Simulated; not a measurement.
## The (11-21) surface of TiB2 in its 1x1 cell (cut with top plane Ti, bottom plane 2 B), outermost plane spacing 0.69 Å in the ideal cut

The numbers are results of PBE (plane waves to 420 eV, PAW), not measurements.

Model: 24-atom slab, B16Ti8, 10.3 Å thick at the start (thin: gaps and levels are the slab's own), 9x9x1 mesh, Fermi-Dirac 0.1 eV, dipole correction, all atoms relaxed; start symmetry kept, larger cells not searched; no spin, no spin-orbit, no U.

The surface energy (mean of two unlike faces) comes out as 3.92 J/m². The surface energy before relaxation (mean of two unlike faces) is 4.20 J/m² and the work function of the top face is 2.95 eV. The energy released by relaxation comes out as 0.65 eV. The cost comes out as roughly 13 core-minutes.
